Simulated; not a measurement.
Input and output of a relaxation of cell and atoms for MoS₂ (R3m, 3 atoms in the cell).

Method: PBE, PAW files (plane waves).

The change in words: atoms on their sites; basis.ecutwfc: 420 eV → 505 eV; relax: default → cell and atoms. Reference geometry:
```
CELL_PARAMETERS angstrom
      1.60011     0.92382     6.51451
     -1.60011     0.92382     6.51451
      0.00000    -1.84765     6.51451
ATOMIC_POSITIONS crystal
  Mo 0.00234 0.00234 0.00234
  S  0.41294 0.41294 0.41294
  S  0.25330 0.25330 0.25330
```

Reference input (self-consistent single point, DFT, PBE, plane waves, PAW files): basis.ecutwfc = 420 eV; kpoints.mp_grid.grid = 9 9 9; hamiltonian.xc = pbe; hamiltonian.pseudopotentials = {kind: paw} (the program's default PAW files); scf.occupations.method = fermi_dirac; scf.occupations.width = 0.01 eV. This run's input differs from it in these lines:

Input:
```diff
@@ -6,3 +6,3 @@
   atoms:
-    - { symbol: Mo, position_ang: [-0.00000000, 0.00000000, 19.58922277] }
+    - { symbol: Mo, position_ang: [0.00000000, -0.00000000, 19.53923042] }
     - { symbol: S, position_ang: [0.00000000, -0.00000000, 8.07024665] }
@@ -10,3 +10,3 @@
 basis:
-  ecutwfc: 420.0
+  ecutwfc: 505.0
 kpoints:
@@ -18,2 +18,4 @@
   occupations: { method: fermi_dirac, width: 0.01 }
+relax:
+  cell: {}
 output:
```

The program printed (abridged):

```
   [... SCF lines of the steps left out ...]
relax step   1: F+E_penalty+E_count = -6762.84116203 eV  Δ(F+E_penalty+E_count) = +0.000e0 eV  max|allowed force component| = 8.140e-2 eV/Å  Δτ_max = 0.0000 Å  P = -0.686 GPa  Ω = 57.779 Å³  (10 SCF iters, dr2 threshold 1.00e-7 eV, accepted)
relax step   2: F+E_penalty+E_count = -6762.84707161 eV  Δ(F+E_penalty+E_count) = -5.910e-3 eV  max|allowed force component| = 2.735e-2 eV/Å  Δτ_max = 0.0263 Å  P = +0.623 GPa  Ω = 58.126 Å³  energy of the carried Pulay correction = -1.695e-5 eV  (8 [...]
   [... lines left out ...]
relax step   9: F+E_penalty+E_count = -6762.85613857 eV  Δ(F+E_penalty+E_count) = -9.807e-6 eV  max|allowed force component| = 8.142e-4 eV/Å  Δτ_max = 0.0024 Å  P = -0.008 GPa  Ω = 64.771 Å³  energy of the carried Pulay correction = -3.231e-4 eV  (7 [...]
relax step  10: F+E_penalty+E_count = -6762.85684308 eV  Δ(F+E_penalty+E_count) = -7.045e-4 eV  max|allowed force component| = 5.329e-4 eV/Å  Δτ_max = 0.0000 Å  P = -0.003 GPa  Ω = 64.771 Å³  stress off target by 2.00e-2 GPa  SCF on the basis [...]
basis re-selected at this cell: Δ(F+E_penalty+E_count) = -7.045e-4 eV, ΔP = +0.004 GPa vs the last step
the relaxation is at rest under the 6 symmetry operations that the run kept from its start: a minimum is not shown …
Free energy (F): -6762.856843 eV
Internal energy: -6762.856843 eV  (E = F + TS)
E sigma→0 (E₀):  -6762.856843 eV
Fermi energy:    8.356145 eV
--- Forces (eV/Å), atoms counted from 1 ---
  atom   1  Mo    -0.00000000    -0.00000000    -0.00009813
  atom   2  S     -0.00000000    -0.00000000     0.00053274
   [... lines left out ...]
  cell:  # Å, volume = 64.7715 Å³
   [... lines left out ...]
    - [-1.59267050986271, 0.9195287475996141, 7.3712509686558345]
    - [6.358633163801537e-19, -1.8390574951992296, 7.3712509686558345]
  atoms:
    - { symbol: Mo, position: [0.9997841591710227, 0.9997841591710227, 0.9997841591710227] }
    - { symbol: S, position: [0.4037725184401381, 0.4037725184401381, 0.4037725184401381] }
    - { symbol: S, position: [0.26246332235813824, 0.26246332235813824, 0.2624633223581382] }
```

The run converged. 

Summary of the result:
- Free energy E − TS (on the zero of these files): -6762.8568 eV
- Top of the valence band (on the code's own zero): 7.64 eV
- Gap on the k-point mesh: 1.45 eV
- Pressure: 0.00 GPa
- Final cell: a = 7.597 Å, b = 7.597 Å, c = 7.597 Å, α = 24.20°, β = 24.20°, γ = 24.20°
- Final volume per atom: 21.59 Å³
- Relaxation steps: 10

The starting cell comes from a database of computed structures (which also holds hypothetical and non-ambient phases and stackings), without a prior relaxation at this level. Its lattice was rescaled by up to half a per cent. The relaxation keeps the symmetry of its start, so its end need not be a minimum. PBE was run without a dispersion correction, and it misses most of the van der Waals attraction between the layers: their spacing grows from 6.51 Å to 7.37 Å. The final cell length, angle and volume therefore show this failure of the functional, not the spacing of real MoS₂. The program's pressure includes its estimate of the finite-basis (Pulay) stress.

Cost on one core of a shared machine: roughly 70 s.
